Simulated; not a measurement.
Consider this model of amorphous Si24O48Mo.

```xyz
73
Lattice="10.4063 -0.1834 -0.1111 -0.1759 10.2433 0.3163 -0.1114 0.3231 10.3767" Properties=species:S:1:pos:R:3 pbc="T T T"
Si     7.0258     6.5944     9.0990
Si     6.4103     0.4280     3.6358
Si     3.2473     7.9877     5.4614
Si     1.9008     5.5089     4.5143
Si     9.6542     0.1306     7.9896
Si     2.8698     3.4602     9.7584
Si    10.2186     7.0501     2.9148
Si     5.6556     4.0489     0.2527
Si     2.9036     2.9508     5.4705
Si     0.9219    10.0227     2.5597
Si     5.2633     1.7430     9.2067
Si     8.9067     0.6128     1.8949
Si     1.3926     4.3680     7.3345
Si     0.3160     1.8348    10.4034
Si     0.3960     8.3666     6.7980
Si     6.1148     7.0467     6.3490
Si     3.5398     0.5554     3.7356
Si     8.7022     6.7389     4.7659
Si     5.7849     3.9666     5.7576
Si     5.5360     7.9868     2.5122
Si     6.9723     1.3677     6.6253
Si     8.7658     8.2575     0.4674
Si     6.5406     5.0834     3.1053
Si     9.4946     5.7192     7.5672
O      1.6093     2.6351     0.1282
O      4.1577     8.1216     1.5447
O     10.1819     0.2703     2.8646
O      3.0213     6.6940     4.4936
O      3.6780     2.1460     9.1618
O      6.0819     3.0283     9.8366
O      4.9873     1.1273     3.2300
O      2.4807     4.5102     8.5605
O      9.4657     1.7027     0.7842
O      2.4555     0.6094     2.5429
O      5.7934     4.0596     4.1356
O      7.2268     7.7531    10.3324
O      0.0391     7.2200     7.9306
O      6.0756     9.0893     3.5596
O      0.9586     8.4616     2.9698
O      4.3219     3.3667     6.1744
O      7.9885     5.4962     3.6595
O      5.8002     1.1975     7.7654
O     -0.0859     4.5215     7.9878
O      6.9826     2.9713     6.2877
O      9.0887     9.2160     9.4173
O      4.6655     7.7659     6.2239
O      2.0087     8.3060     6.4639
O      2.9876     1.4273     4.9707
O      9.8222     7.9529     5.4292
O      6.5755     7.5331     7.8626
O      6.4559     4.3215     1.6408
O      5.5145     0.4695    10.2193
O      8.9205     5.6411     6.0527
O      7.2415     7.4612     5.2657
O      0.9072     0.0463     0.6278
O      0.1267     9.8664     7.4083
O      8.3508     5.7516     8.7652
O      7.6329     1.1064     2.7804
O      5.9337     5.4238     6.4525
O      8.2548     9.4634     1.4414
O      9.6437     7.1614     1.2850
O     -0.0514     1.5833     8.8459
O      8.3435     0.7384     7.2282
O      0.7646     5.8789     3.3950
O      2.5250     4.0094     4.2570
O      5.6204     6.4566     3.0063
O      6.6369     0.5520     5.2459
O      4.0232     3.8939     0.4110
O      3.5034     9.2606     4.4974
O      1.4690     5.4824     6.1219
O      5.8120     5.6865     9.6695
O      1.7160     2.9471     6.5981
Mo     5.5023     8.5300     0.2439
```

These are PBE, scalar-relativistic without spin-orbit coupling (plane waves to 420 eV, PAW) values and carry that method's errors. The usual formal charges leave 6 electrons over, so the level spacing at the Fermi energy parts defect or band states and needn't be the band gap. In the spin-polarised cell the level spacing at the Fermi energy can part levels of unlike spin.

Preparation: random packing, a CHGNet melt and quench, and a DFT relaxation. O atoms were pushed apart under 1.9 Å during the dynamics, to hinder bonds among them. The hot cell was widened where its pressure passed 15 GPa and brought back towards the set density. It is the lowest in DFT energy of 2 quenches. It is a model cell: composition and starting density were chosen by hand, and all elements were melted together. No dispersion term was used. Its density started from a set value of 2.31 and ended at 2.31 g/cm³. The simulated quench (nominally 480 K/ps over its main leg) is rapid and tends to freeze in more defects than a deposited or slowly cooled glass has. One small periodic cell is one sample of the glass; other quenches scatter about these values. The volume was held where the preparation left it and the shape relaxed, at a PBE pressure of 0.2 GPa. Cycles of charging lowered its energy after that relaxation.

Neighbours within Si-Si 2.60 Å, Si-O 1.96 Å, Si-Mo 2.74 Å, O-O 1.58 Å, O-Mo 2.42 Å, Mo-Mo 3.04 Å count as bonded. Two cations that share two anions don't count as bonded, nor two that share one unless they lie closer than Si-Si 2.38 Å, Si-Mo 2.66 Å, Mo-Mo 2.95 Å.

Task: Give the coordination numbers, mean bond lengths and angles.

Result: 
```json
{
  "Mean coordination of Si by anions": "3.92 (2 with 3, 22 with 4); 3 close contacts or bonds to cations besides",
  "Mean coordination of O": "2.02 (47 with 2, 1 with 3)",
  "Mean coordination of Mo by anions": "3.00 (1 with 3); 1 close contacts or bonds to cations besides",
  "Mean Si-O bond": "1.644 Å (spread 0.033 Å, 94 counted)",
  "Mean O-Mo bond": "1.979 Å (spread 0.129 Å, 3 counted)",
  "Mean Si-Si bond": "2.413 Å (spread 0.000 Å, 1 counted)",
  "Bond angle at Si": "mean 109.1°, spread 9.2°",
  "Bond angle at O": "mean 134.8°, spread 14.5°",
  "Bond angle at Mo": "mean 98.6°, spread 26.5° (its bond to Si included)"
}
```

Task: Counting bonds to cations as well as to anions, which atoms depart from the most common coordination of their element?

Result: Si18 has 5 (O54 1.70 Å, O53 1.71 Å, O49 1.78 Å, O41 1.81 Å, Si7 2.41 Å); O36 has 3 (Si1 1.70 Å, Si22 1.73 Å, Mo73 2.16 Å).
